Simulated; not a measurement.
## Sensitivity of a calculation on SiS2 (I-42d, 6 atoms in the cell) to its settings

SiS$_{2}$ has the tetragonal space group I-42d (No. 122), Pearson symbol tI12. Conventional cell: a = b = 5.4200 Å, c = 8.7180 Å, α = β = γ = 90.00°. S on 8d is coordinated by 2 Si at 2.131 Å (bent). Si on 4a is coordinated by 4 S at 2.131 Å (tetrahedral). (Neighbours: up to the widest gap in distance over summed covalent radii, below 1.35, at either atom.)
(The calculation used a cell of 6 atoms; values per cell refer to that cell.)

Base run A: PBEsol, default PAW files made with PBE, self-consistent single point.

Its settings: kpoints.mp_grid.grid = 5 5 5; hamiltonian.xc = pbesol; hamiltonian.pseudopotentials = {kind: paw} (the program's default PAW files); scf.occupations.method = fermi_dirac; scf.occupations.width = 0.1 eV.

The starting cell comes from a database of published, mostly measured structures (it also holds non-ambient and calculated ones), without a prior relaxation at this level. The program's pressure includes its estimate of the finite-basis (Pulay) stress.

ΔF is the free energy per atom less that of run A. A dash stands where there is no value to compare (another energy zero or no entropy term, no result, no spin, no clean gap, or a mesh too coarse for one). Total energies depend on the potentials, the functional and any Hubbard or dispersion term, so they are compared only between runs that share all of them.

Runs:
- B: kpoints.mp_grid.grid: 5 5 5 → 2 2 2; kpoints.mp_grid.shift: default → 0.5 0.5 0.5
- C: crystal.symmetry.detect: default → false
- D: scf.occupations.method: fermi_dirac → methfessel_paxton; scf.occupations.width: 0.1 eV → 0.3 eV
- E: hamiltonian.xc: pbesol → blyp [BLYP]
- F: kpoints.mp_grid.grid: 5 5 5 → 2 2 2
- G: scf.mixing.algorithm: default (the program chose MSR1) → anderson; scf.mixing.ndim: default → 4
- H: scf.mixing.algorithm: default (the program chose MSR1) → broyden; scf.mixing.beta: default → 0.02

```json
[
 {"run": "A", "ΔF (meV/atom)": "0.00", "pressure (GPa)": "1.19", "largest force (eV/Å)": "0.177", "gap on the mesh (eV)": "2.915", "k-points": "18"},
 {"run": "B", "ΔF (meV/atom)": "-8.8", "pressure (GPa)": "1.10", "largest force (eV/Å)": "0.178", "gap on the mesh (eV)": "3.908", "k-points": "3"},
 {"run": "C", "ΔF (meV/atom)": "0.00", "pressure (GPa)": "1.19", "largest force (eV/Å)": "0.177", "gap on the mesh (eV)": "2.915", "k-points": "63"},
 {"run": "D", "ΔF (meV/atom)": "0.00", "pressure (GPa)": "1.19", "largest force (eV/Å)": "0.177", "gap on the mesh (eV)": "2.915", "k-points": "18"},
 {"run": "E", "ΔF (meV/atom)": "–", "pressure (GPa)": "6.25", "largest force (eV/Å)": "0.318", "gap on the mesh (eV)": "3.159", "k-points": "18"},
 {"run": "F", "ΔF (meV/atom)": "16.8", "pressure (GPa)": "1.45", "largest force (eV/Å)": "0.117", "gap on the mesh (eV)": "2.953", "k-points": "4"},
 {"run": "G", "ΔF (meV/atom)": "0.00", "pressure (GPa)": "1.19", "largest force (eV/Å)": "0.177", "gap on the mesh (eV)": "2.915", "k-points": "18"},
 {"run": "H", "ΔF (meV/atom)": "0.00", "pressure (GPa)": "1.19", "largest force (eV/Å)": "0.177", "gap on the mesh (eV)": "2.915", "k-points": "18"}
]
```

Run F against A: The free energy rises by 16.8 meV/atom, the pressure goes from 1.19 to 1.45 GPa, the largest force goes from 0.177 to 0.117 eV/Å and the gap on the mesh goes from 2.915 to 2.953 eV.

Run B against A: The free energy falls by 8.8 meV/atom, the pressure hardly changes (1.19 to 1.10 GPa), the largest force hardly changes (0.177 to 0.178 eV/Å) and the gap on the mesh goes from 2.915 to 3.908 eV.

Run E against A: The pressure goes from 1.19 to 6.25 GPa, the largest force goes from 0.177 to 0.318 eV/Å and the gap on the mesh goes from 2.915 to 3.159 eV.

Keys are those of the program.
